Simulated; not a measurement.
**BeO with two functionals, pressure 0.7 GPa**

Base system: BeO in the wurtzite structure (space group P6_3mc, No. 186; a = 2.712 Å, c = 4.404 Å).

(Cell as relaxed with PBE.)

Levels (PAW, earlier PAW set): PBE (420 eV, spin-orbit coupling left out); r2SCAN (500 eV, spin-orbit coupling left out).

Each level relaxes its own structure.

| base | PBE | r2SCAN |
|---|---|---|
| volume per atom | 7.01 Å³ | 6.85 Å³ |
| lattice parameter a | 2.712 Å | 2.690 Å |
| band gap | 7.46 eV | 8.55 eV |

Now apply this change: cell and atoms relaxed at a pressure of 0.7 GPa.

| quantity | PBE | r2SCAN |
|---|---|---|
| volume per atom | 6.99 Å³ | 6.83 Å³ |
| shift of the gap caused by the change | +0.03 eV | +0.03 eV |
| band gap | 7.49 eV | 8.59 eV |

PBE's volume per atom lies 0.16 Å³ above r2SCAN's (2.4 %); PBE's band gap lies 1.10 eV below r2SCAN's; the two agree on the shift of the gap caused by the change. Neither level is exact; r2SCAN is the comparison here, not a measurement.

Load acts through the strain it causes; cell and atoms are relaxed under it. Whether these cells are dynamically stable was not tested.
